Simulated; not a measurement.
## YSb, response to strain

The parent structure is YSb in the rock salt structure (space group Fm-3m, No. 225; relaxed with 0.1 eV smearing).

```
CELL_PARAMETERS angstrom
      0.00000     3.05813     3.05813
      3.05813     0.00000     3.05813
      3.05813     3.05813     0.00000
ATOMIC_POSITIONS crystal
  Y  0.50000 0.50000 0.50000
  Sb 0.00000 0.00000 0.00000
```

Cartesian axes are those of the cell as printed.

Strains are applied to the cell and any free atomic positions relax; under biaxial strain the out-of-plane vector relaxes too.

Level of theory: PBEsol, PAW, cutoff 420 eV, scalar-relativistic without spin-orbit coupling.

Notes on the quantities. energy relative to the base: free energy F.

| variant | space group | energy relative to the base | volume per atom |
|---|---|---|---|
| base | Fm-3m (No. 225) | 0 meV/atom | 28.60 Å³ |
| biaxial strain +2.30 %, plane normal [001], relaxed out of plane | I4/mmm (No. 139) | +15 meV/atom | 29.79 Å³ |
| biaxial strain −1.17 %, plane normal [111], relaxed out of plane | R-3m (No. 166) | +2.3 meV/atom | 28.28 Å³ |
| tensor shear ε_xy = −0.38 % | Immm (No. 71) | +0.1 meV/atom | 28.60 Å³ |
| tensor shear ε_xy = −1.62 % | Immm (No. 71) | +2.2 meV/atom | 28.59 Å³ |

Stability against distortions was not tested. All final runs are without spin polarisation.
